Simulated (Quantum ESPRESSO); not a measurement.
# A self-consistent single point of HfGa3 (I4/mmm, 4 atoms in the cell) with Quantum ESPRESSO

Method of the run: PBEsol, GBRV 1.5 ultrasoft (PBESOL) pseudopotentials (plane waves; Quantum ESPRESSO).

This input was run:

```fortran
&CONTROL
    calculation = 'scf',
    prefix = 'hfga3',
    outdir = './tmp',
    pseudo_dir = './',
    tprnfor = .true.,
    tstress = .true.,
/
&SYSTEM
    ibrav = 0,
    nat = 4,
    ntyp = 2,
    ecutwfc = 50,
    ecutrho = 400,
    occupations = 'smearing',
    smearing = 'gaussian',
    degauss = 0.0099958,
/
&ELECTRONS
    conv_thr = 1.0d-9,
    mixing_beta = 0.7,
/
ATOMIC_SPECIES
Hf   178.4900  hf_pbesol_v1.uspp.F.UPF
Ga    69.7230  ga_pbesol_v1.4.uspp.F.UPF
CELL_PARAMETERS {angstrom}
  -1.92855500     1.92855500     4.50130500
   1.92855500    -1.92855500     4.50130500
   1.92855500     1.92855500    -4.50130500
ATOMIC_POSITIONS {crystal}
Hf    0.00000000    0.00000000    0.00000000
Ga    0.50000000    0.50000000    0.00000000
Ga    0.75000000    0.25000000    0.50000000
Ga    0.25000000    0.75000000    0.50000000
K_POINTS {automatic}
8 8 8  0 0 0
```

The program printed (abridged):

```
     Message from routine setup:
     using ibrav=0 with symmetry is DISCOURAGED, use correct ibrav instead
     G-vector sticks info
     --------------------
     sticks:   dense  smooth     PW     G-vecs:    dense   smooth      PW
     Sum        2787    1401    483                61067    21579    4415

     bravais-lattice index     =            0
     lattice parameter (alat)  =       9.9458  a.u.
     unit-cell volume          =     451.9174 (a.u.)^3
     number of atoms/cell      =            4
     number of atomic types    =            2
     number of electrons       =        69.00
     number of Kohn-Sham states=           42
     kinetic-energy cutoff     =      50.0000  Ry
     charge density cutoff     =     400.0000  Ry
     scf convergence threshold =      1.0E-09
     mixing beta               =       0.7000
     number of iterations used =            8  plain     mixing
     Exchange-correlation= SLA  PW   PSX  PSC
                           (   1   4  10   8   0   0   0)

     crystal axes: (cart. coord. in units of alat)
               a(1) = (  -0.366428   0.366428   0.855255 )
               a(2) = (   0.366428  -0.366428   0.855255 )
               a(3) = (   0.366428   0.366428  -0.855255 )

     reciprocal axes: (cart. coord. in units 2 pi/alat)
               b(1) = (  0.000000  1.364523  0.584621 )
               b(2) = (  1.364523  0.000000  0.584621 )
               b(3) = (  1.364523  1.364523  0.000000 )

     ./hf_pbesol_v1.uspp.F.UPF
     Pseudo is Ultrasoft + core correction, Zval = 12.0
     Using radial grid of  921 points,  8 beta functions with:
     Q(r) pseudized with  6 coefficients,  rinner =    1.200   1.200   1.200
                                                       1.200   1.200   1.200
                                                       1.200

     ./ga_pbesol_v1.4.uspp.F.UPF
     Pseudo is Ultrasoft + core correction, Zval = 19.0
     Using radial grid of  871 points,  6 beta functions with:
     Q(r) pseudized with  8 coefficients,  rinner =    1.250   1.250   1.250
                                                       1.250   1.250

     atomic species   valence    mass     pseudopotential
     Hf               12.00   178.49000     Hf( 1.00)
     Ga               19.00    69.72300     Ga( 1.00)

     16 Sym. Ops., with inversion, found

   Cartesian axes

     site n.     atom                  positions (alat units)
         1        Hf     tau(   1) = (   0.0000000   0.0000000   0.0000000  )
         2        Ga     tau(   2) = (   0.0000000   0.0000000   0.8552547  )
         3        Ga     tau(   3) = (   0.0000000   0.3664283   0.4276273  )
         4        Ga     tau(   4) = (   0.3664283   0.0000000   0.4276273  )

     number of k points=    59  Gaussian smearing, width (Ry)=  0.0100
                       cart. coord. in units 2pi/alat
        k(    1) = (   0.0000000   0.0000000   0.0000000), wk =   0.0039062
        k(    2) = (   0.1705654   0.1705654   0.0000000), wk =   0.0156250
        k(    3) = (   0.3411308   0.3411308   0.0000000), wk =   0.0156250
   [... 56 lines left out ...]

     Dense  grid:    61067 G-vectors     FFT dimensions: (  64,  64,  64)

     Smooth grid:    21579 G-vectors     FFT dimensions: (  45,  45,  45)

     Initial potential from superposition of free atoms

     starting charge      64.0000, renormalised to      69.0000

     negative rho (up, down):  1.151E-01 0.000E+00

     Self-consistent Calculation

     iteration #  1     ecut=    50.00 Ry     beta= 0.70
     Davidson diagonalization with overlap
     ethr =  1.00E-02,  avg # of iterations =  3.1

     negative rho (up, down):  9.738E-02 0.000E+00

     total energy              =   -1294.94820526 Ry
     estimated scf accuracy    <     145.05045003 Ry

     iteration #  2     ecut=    50.00 Ry     beta= 0.70
     Davidson diagonalization with overlap
     ethr =  1.00E-02,  avg # of iterations =  9.0

     negative rho (up, down):  7.877E-02 0.000E+00

     total energy              =   -1376.17937006 Ry
     estimated scf accuracy    <     336.98274777 Ry

     iteration #  3     ecut=    50.00 Ry     beta= 0.70
     Davidson diagonalization with overlap
     ethr =  1.00E-02,  avg # of iterations =  5.4

     negative rho (up, down):  9.283E-02 0.000E+00

     total energy              =   -1404.03563244 Ry
     estimated scf accuracy    <      23.99068821 Ry

   [... 9 blocks of this kind left out ...]

     iteration # 13     ecut=    50.00 Ry     beta= 0.70
     Davidson diagonalization with overlap
     ethr =  7.34E-11,  avg # of iterations =  4.0

     negative rho (up, down):  1.112E-01 0.000E+00

     total energy              =   -1403.64649661 Ry
     estimated scf accuracy    <       0.00000001 Ry

     iteration # 14     ecut=    50.00 Ry     beta= 0.70
     Davidson diagonalization with overlap
     ethr =  1.80E-11,  avg # of iterations =  2.1

     negative rho (up, down):  1.112E-01 0.000E+00

     End of self-consistent calculation

          k = 0.0000 0.0000 0.0000 (  2711 PWs)   bands (ev):

   -79.5565 -79.5437 -79.5437 -79.5371 -79.5371 -79.5195 -79.5187 -79.5160
   -79.5160 -47.2729 -15.9889 -15.9889 -15.9448  -0.4197  -0.2967  -0.2798
    -0.1550  -0.1550  -0.1373  -0.1366  -0.1366  -0.1192  -0.0833   0.0481
     0.0619   0.0619   0.0952   0.2368   3.2170   9.8435  11.4407  12.9052
    13.0251  13.0251  14.3561  16.5455  16.5455  16.6455  18.3948  19.3118
    19.9358  19.9358

          k = 0.1706 0.1706 0.0000 (  2693 PWs)   bands (ev):

   -79.5565 -79.5436 -79.5425 -79.5382 -79.5371 -79.5195 -79.5187 -79.5160
   -79.5160 -47.2725 -16.0012 -15.9979 -15.9432  -0.3836  -0.2650  -0.2501
    -0.1749  -0.1422  -0.1419  -0.1368  -0.1199  -0.0903  -0.0685   0.0276
     0.0342   0.0631   0.0743   0.1899   3.5767  10.1199  11.2059  11.4691
    12.5904  13.1696  14.0602  16.4173  17.1713  17.7606  17.8979  18.8854
    20.0444  21.2192

   [... 57 blocks of this kind left out ...]

     the Fermi energy is    14.4434 ev

!    total energy              =   -1403.64649661 Ry
     estimated scf accuracy    <          9.9E-10 Ry
     smearing contrib. (-TS)   =      -0.00084421 Ry
     internal energy E=F+TS    =   -1403.64565240 Ry

     The total energy is F=E-TS. E is the sum of the following terms:
     one-electron contribution =    -995.35446453 Ry
     hartree contribution      =     532.49913711 Ry
     xc contribution           =    -219.49610845 Ry
     ewald contribution        =    -721.29421653 Ry

     convergence has been achieved in  14 iterations

     negative rho (up, down):  1.112E-01 0.000E+00

     Forces acting on atoms (cartesian axes, Ry/au):

     atom    1 type  1   force =     0.00000000    0.00000000    0.00000000
   [... zero for the other atoms too ...]

     Total force =     0.000000     Total SCF correction =     0.000000

     negative rho (up, down):  1.112E-01 0.000E+00
          total   stress  (Ry/bohr**3)                   (kbar)     P=      -14.41
  -0.00007600   0.00000000   0.00000000          -11.18        0.00        0.00
  -0.00000000  -0.00007600  -0.00000000           -0.00      -11.18       -0.00
   0.00000000  -0.00000000  -0.00014194            0.00       -0.00      -20.88

   JOB DONE.
```

The run converged in 14 iterations.

The starting cell comes from a database of computed structures (which also holds hypothetical and non-ambient phases and stackings), without a prior relaxation at this level.

Cost on one core of a shared machine: roughly 5 min.
